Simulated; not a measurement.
# Nb: Nb → Y

The parent structure is Nb in the bcc (W type) structure (space group Im-3m, No. 229; a = 3.3027 Å).

Now apply this change: full substitution Nb → Y, then cell and atoms are relaxed.

The values are results of r2SCAN/PAW, no spin-orbit coupling, not measurements. k-mesh 16×16×16 (Γ-centred); smearing 0.05 eV (Fermi–Dirac), for the changed cell.

```yaml
volume_per_atom: 33.62 Å³ (base 18.01 Å³)
space_group: Im-3m (No. 229) (base Im-3m (No. 229))
band_gap: zero (base zero)
```

No phonon test of stability was made. Bcc is the high-temperature phase of Y, which is hcp at room temperature. The relaxation started from bcc in a one-atom cell and kept its symmetry, so the unchanged space group doesn't show that bcc is the ground state. The final runs are not spin-polarised. Y has a high density of states at the Fermi level and may be magnetic at this level.
